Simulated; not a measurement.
For SiS2 (Ibam, No. 72), PBE-D4 (PAW) gives:

| Item | Value |
|---|---|
| cohesive energy | 4.48 eV/atom |
| band gap | 2.59 eV |

### Question
What does PBE0 without a dispersion correction (PAW) give for the same quantities, at its own relaxed cell?

### Answer

- cohesive energy: 4.19 eV/atom (falls by 0.29 eV/atom)
- band gap: 5.01 eV (rises by 2.42 eV)

Changes are worked out from the printed values.

Unless a cell is named, each level is at its own relaxed cell (PBE-D4 23.67, PBE0 31.55 Å³/atom). SiS2 is built of chains held together by dispersion, which PBE0 alone lacks, so its chains lie much too far apart. The changes above therefore mix the hybrid's effect with those of the missing dispersion and the larger cell.

Density-functional gaps are differences of (generalised) Kohn–Sham levels.

The program's density-functional and Hartree–Fock values are scalar-relativistic unless marked +SOC, with PAW data made under PBE.
